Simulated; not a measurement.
The parent structure is PtS2 in the CdI2 type structure (space group P-3m1, No. 164; layered; relaxed with 0.1 eV smearing).

```xyz
3
Lattice="3.5595 0.0000 0.0000 -1.7798 3.0826 0.0000 0.0000 0.0000 4.3825" Properties=species:S:1:pos:R:3 pbc="T T T"
Pt     0.0000     0.0000     0.0000
S      0.0000     2.0551     1.1892
S      1.7798     1.0275     3.1932
```

Cartesian axes are those of the cell as printed.

All numbers come from PBEsol-D3(BJ), PAW, 420 eV (no spin-orbit coupling). This level binds the layers far too tightly: the c axis is much shorter than in real PtS2, and the cell is metallic, where the real crystal is a semiconductor. The stiffness along z is that of this collapsed cell, not of the real van der Waals crystal.

The change: the cell is compressed by 1.50 % along z with no lateral relaxation, atoms relaxed at fixed cell.

Predict the stress tensor and what it implies for the stiffness.

Stress of the strained cell less that of the base (GPa, compression positive):
```
    0.8     0.0     0.0
    0.0     0.8     0.0
    0.0     0.0     1.4
```

Then −Δσ_ii/ε with ε = -0.0150 gives secant stiffness values (nonlinear terms included at this strain): C33 ≈ 94 GPa, C13 ≈ 52 GPa and C23 ≈ 52 GPa.

Whether these cells are dynamically stable was not tested. The final runs are not spin-polarised.
